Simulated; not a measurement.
## Thickness series in Li2O

The reference is Li₂O in the anti-fluorite structure (space group Fm-3m, No. 225; a = 4.626 Å). Axes: x, y, z lie along the cube axes.

Free-standing slabs (3 atom(s) a layer) normal to [111] with 15 Å of vacuum; in-plane cell held at bulk.

Calculations: PBE (PAW; 420 eV plane waves; scalar-relativistic without spin-orbit coupling).

Notes on the quantities. excess energy per area of both faces: slab less bulk energy over the cell's area: twice a surface energy; uncertain by up to 0.03 J/m².

| variant | band gap | excess energy per area of both faces | shortest interatomic distance | thickness between the outermost nuclei |
|---|---|---|---|---|
| base | 4.98 eV | – | 2.003 Å | – |
| 1 layer | 2.62 eV | – | 1.990 Å | 1.25 Å |
| 2 layers | ___ | 1.07 J/m² | 1.987 Å | 3.92 Å |
| 3 layers | 2.97 eV | 1.08 J/m² | 1.987 Å | 6.59 Å |
| 4 layers | 2.99 eV | 1.07 J/m² | 1.987 Å | 9.27 Å |
| 5 layers | 3.00 eV | 1.07 J/m² | 1.987 Å | 11.94 Å |
| 6 layers | 3.00 eV | 1.07 J/m² | 1.987 Å | 14.61 Å |

Fill in the withheld entries from the trend.


- 2 layers, band gap: 2.89 eV

The excess energy carries the mismatch between the slab's and the bulk's meshes. Gaps are Kohn–Sham eigenvalue differences; semilocal functionals usually give less than the measured gap. Stability against distortions was not tested.
